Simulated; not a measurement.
Start from GaAs in the zinc blende structure (space group F-43m, No. 216; a = 5.6667 Å).

Structures relaxed with DFT with r2SCAN, PAW potentials and a 500 eV plane-wave cutoff, no spin-orbit coupling.

Base:

Simulated powder pattern, Cu Kα1, λ = 1.54056 Å (kinematic, ideal powder, no thermal factors, no anomalous dispersion; the 14 strongest lines at most, above 2 %, up to 2θ = 90°):

```tsv
2θ (°)	I/Imax (%)	hkl
27.24	100	(111)
45.22	75	(220)
53.59	45	(311)
65.87	12	(400)
72.67	18	(331)
83.51	24	(422)
89.87	14	(511)
```

The change: the cell is scaled by 0.9939 in all directions, atoms relaxed at fixed cell.

Task: Where do the lines fall after the change?

Result: 
Simulated powder pattern, Cu Kα1, λ = 1.54056 Å (kinematic, ideal powder, no thermal factors, no anomalous dispersion; the 14 strongest lines at most, above 2 %, up to 2θ = 90°):

```csv
2θ (°),I/Imax (%),hkl
27.41,100,(111)
45.51,74,(220)
53.95,45,(311)
66.33,12,(400)
73.19,17,(331)
84.14,24,(422)
```

The indices refer to the base's conventional cell; one index is shown for lines that coincide.

The cells carry an imposed strain or load. Stability against distortions was not tested.
